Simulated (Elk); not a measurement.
Band structure of Cs (Fm-3m, 1 atom in the cell).

```
Cs
1.0
    0.00000     3.94834     3.94834
    3.94834     0.00000     3.94834
    3.94834     3.94834     0.00000
Cs
1
Direct
  0.00000   0.00000   0.00000
```

Computed with PBE, all-electron FP-LAPW, Elk's shipped species files, APW+lo basis with extra local orbitals run with Elk.

Settings: xctype = 20; rgkmax = 8; stype = 0; swidth = 0.00999582 Ha; ngridk = 10 10 10; gmaxvr = 14 1/bohr; nxlo = 2; lorbcnd = true; lmaxi = 2; maxscl = 100.

The starting cell comes from a database of computed structures (which also holds hypothetical and non-ambient phases and stackings), without a prior relaxation at this level. Values depend on the basis (sphere radii, cutoffs, local orbitals), which need not be converged.

Levels in eV from the Fermi level, bands 6 to 13:
```
point       6       7       8       9     10    11    12    13
-----  ------  ------  ------  ------  -----  ----  ----  ----
Γ      -23.88  -10.64  -10.64  -10.64  -1.60  2.41  2.41  2.41
X      -23.88  -10.74  -10.68  -10.68   0.32  1.08  1.34  3.80
W      -23.88  -10.71  -10.71  -10.68   0.79  1.18  1.18  1.97
K      -23.88  -10.72  -10.70  -10.67   0.67  0.92  1.27  2.91
L      -23.88  -10.74  -10.65  -10.65   0.00  0.72  2.27  2.27
U      -23.88  -10.72  -10.70  -10.67   0.67  0.92  1.27  2.91
```

Bands cross the Fermi level along this path, so the cell is metallic at this level.
